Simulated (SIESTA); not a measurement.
**A self-consistent single point of a (001) slab of KCl (cut from a parent of space group no. 225; 8 atoms in the cell) with SIESTA**

Level of theory: SIESTA with GGA PBE, numerical atomic orbitals DZP, PseudoDojo PBE standard norm-conserving potentials (rewritten from UPF to PSML).

Input as run:

```
# files in the folder: Cl.psml K.psml (PseudoDojo PBE standard)
SystemName  KCl
SystemLabel siesta

NumberOfAtoms                8
NumberOfSpecies              2
%block ChemicalSpeciesLabel
  1 17 Cl
  2 19 K
%endblock ChemicalSpeciesLabel
LatticeConstant              1.0 Bohr
%block LatticeVectors
     8.379724048    0.000000000    0.000000000
    -8.379724048    8.379724048    0.000000000
     0.000000000    0.000000000   44.232210907
%endblock LatticeVectors
AtomicCoordinatesFormat      Bohr
%block AtomicCoordinatesAndAtomicSpecies
    -4.189862024    4.189862024   19.153299270  1
     0.000000000    0.000000000   13.228084994  1
    -4.189862024    4.189862024   31.004125913  1
     0.000000000    0.000000000   25.078734708  1
     0.000000000    0.000000000   19.153299270  2
    -4.189862024    4.189862024   13.228084994  2
     0.000000000    0.000000000   31.004125913  2
    -4.189862024    4.189862024   25.078734708  2
%endblock AtomicCoordinatesAndAtomicSpecies

XC.functional                GGA
XC.authors                   PBE
PAO.BasisSize                DZP
PAO.EnergyShift              0.01 Ry
MeshCutoff                   400 Ry
%block kgrid.MonkhorstPack
    7   0   0  0.0
    0   7   0  0.0
    0   0   1  0.0
%endblock kgrid.MonkhorstPack
OccupationFunction           FD
ElectronicTemperature        20.0 meV

MaxSCFIterations             150
SCF.Mixer.Method             Pulay
SCF.Mixer.Weight             0.2
SCF.Mixer.History            6
SCF.DM.Tolerance             1.0E-04
Diag.ParallelOverK           true
WriteForces                  true
Charge.Mulliken              end
```

Output (repeated stretches shortened):

```
reinit: Reading from file input.fdf

reinit: System Name: KCl
reinit: System Label: siesta

coor:   Atomic-coordinates input format  =     Cartesian coordinates
coor:                                            (in Bohr units)

siesta: Atomic coordinates (Bohr) and species
siesta:     -4.18986   4.18986  19.15330  1        1
siesta:      0.00000   0.00000  13.22808  1        2
siesta:     -4.18986   4.18986  31.00413  1        3
siesta:      0.00000   0.00000  25.07873  1        4
siesta:      0.00000   0.00000  19.15330  2        5
siesta:     -4.18986   4.18986  13.22808  2        6
siesta:      0.00000   0.00000  31.00413  2        7
siesta:     -4.18986   4.18986  25.07873  2        8

siesta: System type = slab

initatomlists: Number of atoms, orbitals, and projectors:      8    88   144

siesta: ******************** Simulation parameters ****************************
redata: Spin configuration                          = none
redata: Time-Reversal Symmetry                      = T
redata: Number of Atomic Species                    =        2
redata: Mesh Cutoff                                 =   400.0000 Ry
redata: Net charge of the system                    =     0.0000 |e|
redata: Min. number of SCF Iter                     =        0
redata: Max. number of SCF Iter                     =      150
redata: SCF convergence failure will abort job
redata: SCF mix quantity                            = Hamiltonian
redata: Mix DM or H after convergence               =   F
redata: Recompute H after scf cycle                 =   F
redata: Mix DM in first SCF step                    =   T
redata: No kicks to SCF
redata: DM Mixing Weight for Kicks                  =     0.5000
redata: Require Harris convergence for SCF          =   F
redata: Harris energy tolerance for SCF             =     0.000100 eV
redata: Require DM convergence for SCF              =   T
   [... lines left out ...]
diag: Parallel distribution                         =     1 x     1
diag: Used triangular part                          = Lower
diag: Absolute tolerance                            =  0.100E-15
diag: Orthogonalization factor                      =  0.100E-05
diag: Memory factor                                 =  1.0000

superc: Internal auxiliary supercell:     7 x     5 x     1  =      35
superc: Number of atoms, orbitals, and projectors:    280   3080   5040

                        Single-point calculation

superc: Internal auxiliary supercell:     7 x     5 x     1  =      35
superc: Number of atoms, orbitals, and projectors:    280   3080   5040

outcell: Unit cell vectors (Ang):
        4.434359    0.000000    0.000000
       -4.434359    4.434359    0.000000
        0.000000    0.000000   23.406678

outcell: Cell vector modules (Ang)   :    4.434359    6.271131   23.406678
outcell: Cell angles (23,13,12) (deg):     90.0000     90.0000    135.0000
outcell: Cell volume (Ang**3)        :    460.2581
new_DM -- step:     1
Initializing Density Matrix...

Attempting to read DM from file... Failed...
DM filled with atomic data:

InitMesh: MESH = 54 x 72 x 324 = 1259712
InitMesh: Mesh cutoff (required, used) =   400.000   455.392 Ry

stepf: Fermi-Dirac step function
        iscf     Eharris(eV)        E_KS(eV)     FreeEng(eV)     dDmax    Ef(eV) dHmax(eV)
   scf:    1    -5076.099251    -5065.824072    -5065.824072  0.472379 -5.051438  2.907953
   scf:    2    -5066.616853    -5066.244450    -5066.244450  0.048619 -5.264842  1.783627
   scf:    3    -5066.640048    -5066.509087    -5066.509087  0.089109 -5.716431  0.328244
   scf:    4    -5066.531241    -5066.523337    -5066.523337  0.023750 -5.887907  0.132726
   scf:    5    -5066.524125    -5066.523978    -5066.523978  0.005694 -5.893670  0.056860
   scf:    6    -5066.524197    -5066.524165    -5066.524165  0.004364 -5.889565  0.035476
   scf:    7    -5066.524275    -5066.524229    -5066.524229  0.002612 -5.872156  0.006061
   scf:    8    -5066.524232    -5066.524231    -5066.524231  0.000246 -5.872444  0.002868
   scf:    9    -5066.524232    -5066.524232    -5066.524232  0.000347 -5.870251  0.000146
   scf:   10    -5066.524232    -5066.524232    -5066.524232  0.000012 -5.870216  0.000082
SCF Convergence by DM+H criterion
max |DM_out - DM_in|         :     0.0000116415
max |H_out - H_in|      (eV) :     0.0000818435
SCF cycle converged after 10 iterations

Using DM_out to compute the final energy and forces

siesta: E_KS(eV) =            -5066.5242

siesta: E_KS - E_eggbox =     -5066.5242

siesta: Atomic forces (eV/Ang):
     1    0.000000   -0.000000   -0.009770
     2    0.000000   -0.000000   -0.156730
     3    0.000000   -0.000000    0.156625
     4   -0.000000    0.000000    0.009865
     5    0.000000    0.000000   -0.016662
     6    0.000000    0.000000    0.019170
     7    0.000000    0.000000   -0.019268
     8    0.000000   -0.000000    0.016742
   Tot    0.000000   -0.000000   -0.000029
   Max    0.156730
   Res    0.045910    sqrt( Sum f_i^2 / 3N )
   Max    0.156730    constrained

Stress tensor Voigt[x,y,z,yz,xz,xy] (kbar):       -2.45       -2.46       -4.82       -0.00        0.00        0.02
(Free)E + p*V (eV/cell)    -5065.5921
Target enthalpy (eV/cell)    -5066.5242

siesta: Program's energy decomposition (eV):
siesta: Ebs     =     -1021.609613
siesta: Eions   =      9328.502138
siesta: Ena     =      2963.029131
siesta: Ekin    =      1737.586024
siesta: Enl     =       700.940462
siesta: Eso     =         0.000000
siesta: Edftu   =         0.000000
siesta: DEna    =        50.022385
siesta: DUscf   =         1.299513
siesta: DUext   =         0.000000
siesta: Ex      =     -1106.305820
siesta: Ec      =       -84.593789
siesta: Exc     =     -1190.899609
siesta: Eharris =     -5066.524232
siesta: Etot    =     -5066.524232
siesta: FreeEng =     -5066.524232

siesta: Atomic forces (eV/Ang):
siesta:      1    0.000000   -0.000000   -0.009770
siesta:      2    0.000000   -0.000000   -0.156730
siesta:      3    0.000000   -0.000000    0.156625
siesta:      4   -0.000000    0.000000    0.009865
siesta:      5    0.000000    0.000000   -0.016662
siesta:      6    0.000000    0.000000    0.019170
siesta:      7    0.000000    0.000000   -0.019268
siesta:      8    0.000000   -0.000000    0.016742
siesta: ----------------------------------------
   [... lines left out ...]
siesta: Cell volume =        460.258143 Ang**3
siesta:           3.24467041          1.64781739  kBar
   [... lines left out ...]
   2  7.276   1.757   0.065   1.928   1.922   1.928  -0.115  -0.101  -0.115
              0.004   0.000   0.003   0.000   0.000
   3  7.276   1.757   0.065   1.928   1.922   1.928  -0.115  -0.101  -0.115
              0.004   0.000   0.003   0.000   0.000
   4  7.230   1.717   0.085   1.883   1.918   1.883  -0.080  -0.104  -0.080
              0.004   0.000   0.004   0.000   0.000

Species: K
Atom  Qatom  Qorb
               3s      4s      4s      3py     3pz     3px     4py     4pz
               4px
   5  8.843   1.991   0.401  -0.054   2.014   2.006   2.014   0.145   0.180
              0.145
   6  8.651   1.993   0.322  -0.016   2.006   2.011   2.006   0.145   0.039
              0.145
   7  8.651   1.993   0.322  -0.016   2.006   2.011   2.006   0.145   0.039
              0.145
   8  8.843   1.991   0.401  -0.054   2.014   2.006   2.014   0.145   0.180
              0.145

mulliken: Qtot =       64.000

Mulliken Atomic Populations:
Atom #   charge [q] valence [e]  Species
     1    -0.230415    7.230415  Cl
     2    -0.275607    7.275607  Cl
     3    -0.275602    7.275602  Cl
     4    -0.230410    7.230410  Cl
     5     0.156732    8.843268  K
     6     0.349292    8.650708  K
     7     0.349286    8.650714  K
     8     0.156723    8.843277  K
 Total    -0.000000

siesta: Electric dipole (a.u.)  =    0.000000    0.000000    0.000003
siesta: Electric dipole (Debye) =    0.000000    0.000000    0.000007
```

The run converged in 10 iterations.

The starting cell has typed, rounded lattice constants, without a prior relaxation at this level. The slab is cut from that crystal, and its faces are unrelaxed. Its lattice was rescaled by up to half a per cent. Spin polarisation is off, though cut faces can carry moments; a gap of a slab can lie between surface states. Values carry the incompleteness of an atom-centred basis.

Cost on one core of a shared machine: roughly 50 s.
